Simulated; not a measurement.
Consider HgS in the zinc blende structure (space group F-43m, No. 216; a = 5.876 Å).

The other end (x = 1) is AuS in the zinc blende structure (space group F-43m, No. 216; a hypothetical phase, not in the database extracts checked): 21.53 Å³/atom, gap zero; this end may not be an ambient phase.

The values are results of Kohn–Sham DFT with the PBEsol functional, run with PAW and 420 eV plane waves, spin-orbit coupling left out, earlier PAW set, not measurements.

For the base:

```
Item                            Result
-----------------------------  -------
Shortest interatomic distance  2.544 Å
```

One thing is altered: a fraction x = 0.333 of the Hg sites is given to Au, ordered in a cell of 6 atoms (starting symmetry P3m1) and fully relaxed.

Starting cell:

```yaml
crystal:
  lattice:
    - [-2.88781, 0.00000, -2.88781]
    - [2.88781, -2.88781, 0.00000]
    - [-5.77561, -5.77561, 5.77561]
  atoms:
    - { symbol: S, position: [0.00000, 0.00000, 0.75000] }
    - { symbol: S, position: [0.33333, 0.66667, 0.41667] }
    - { symbol: S, position: [0.66667, 0.33333, 0.08333] }
    - { symbol: Hg, position: [0.00000, 0.00000, 0.00000] }
    - { symbol: Hg, position: [0.33333, 0.66667, 0.66667] }
    - { symbol: Au, position: [0.66667, 0.33333, 0.33333] }
```

Task: What does the calculation give for the mixing energy and shortest interatomic distance after the change?

Result: The mixing energy amounts to +0.02 eV/atom (to 0.01 eV only: unlike meshes or grids) (against an end that may be hypothetical); the shortest interatomic distance shrinks by 0.118 Å (2.544 Å → 2.426 Å).

These are small ordered cells, not random alloys; other orderings at the same x differ. Spin-orbit coupling, missing from the scalar runs, can matter with Hg. No phonon test of stability was made. All final runs are without spin polarisation. An odd electron count without spin: Hg2AuS3 and AuS. The zero or small gap of HgS can change with the level of theory.
